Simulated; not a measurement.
# Response to strain in NaNbO3

Take NaNbO3 in the cubic perovskite structure (space group Pm-3m, No. 221; a = 3.948 Å; a model cell) as the base. Axes: x, y, z lie along the cube axes.

Strains are applied to the cell and any free atomic positions relax; under biaxial strain the out-of-plane vector relaxes too.

Level of theory: r2SCAN (plane waves to 500 eV, PAW, spin-orbit coupling left out).

Candidates:
(a) biaxial strain −2.18 %, plane normal [001], relaxed out of plane
(b) biaxial strain −1.10 %, plane normal [001], relaxed out of plane
(c) biaxial strain −1.73 %, plane normal [001], relaxed out of plane

### Question
Order them by out-of-plane strain, highest first.

### Answer
(a) biaxial strain −2.18 %, plane normal [001], relaxed out of plane (+0.81 %), (c) biaxial strain −1.73 %, plane normal [001], relaxed out of plane (+0.63 %), (b) biaxial strain −1.10 %, plane normal [001], relaxed out of plane (+0.40 %)

No phonon test of stability was made. Many cubic perovskites are stable only at high temperature; tilts and polar distortions were not tested.

The program is a first-principles code.
